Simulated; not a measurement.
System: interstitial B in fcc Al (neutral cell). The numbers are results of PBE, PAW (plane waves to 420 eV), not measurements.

Cell of 32 host sites held at the relaxed PBE lattice; a 3×3×3 k-point mesh shifted by half a step; Fermi-Dirac width 0.10 eV, spin-restricted; finite-size errors left in. No zero-point or tunnelling terms. Sites that were not tried may lie lower.

Barriers: single points on a 5×5×5 k-point mesh shifted by half a step at the bands' geometries.

The step: one B atom jumps by itself; the atom moves 2.85 Å along (0.00, 0.50, 0.50) of the unit cell; the moving atom starts with neighbours 6 Al at 2.15 Å and ends with 6 Al at 2.15 Å.

Problem. What is the computed migration barrier of this step (PBE, PAW)?

Solution. 99 kJ/mol, the same both ways. At the saddle the moving atom has neighbours 2 Al at 1.98, 2 Al at 2.31, 2 Al at 2.35 Å. The saddle point's order was not checked, and it lies on a symmetry element of the cell, where a band can be held.
